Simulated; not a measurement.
Band offset of CdSe/CdTe (110) on CdSe by the potential line-up, from a (110) superlattice of 4 layers of CdSe and 14 of CdTe (both in the zinc blende type), in-plane lattice that of CdSe; the cell holds Cd18Se4Te14 (CdSe held in this type, which need not be the stable form). Offsets are the edge of CdTe less that of CdSe.

Values marked by level come from PBE (plane waves to 420 eV, PAW); HSE06 (plane waves to 420 eV, PAW). Geometries and values that name no level are of the first. Scalar-relativistic, without spin–orbit coupling; with elements this heavy it can move edges by tenths of an eV. Its k-point mesh 6×4×1, Fermi–Dirac width 0.01 eV. HSE06 ran on meshes of its own (5×3×5, 5×3×4); its edges and gaps are taken over the mesh and over extra points off it, mostly where PBE has its edges.

```
quantity (eV)                                          CdSe   CdTe
---------------------------------------------------  ------  -----
valence edge over the bulk's mean potential (HSE06)  -0.226  0.086
conduction edge over the same (HSE06)                 1.184  1.295
```

In the superlattice the mean electrostatic potential energy in CdTe lies +0.590 eV against that in CdSe (PBE).

Work out the offsets.

Valence: 0.086 − (-0.226) + (+0.590) = +0.902 eV. Conduction: 1.295 − (1.184) + (+0.590) = +0.701 eV.
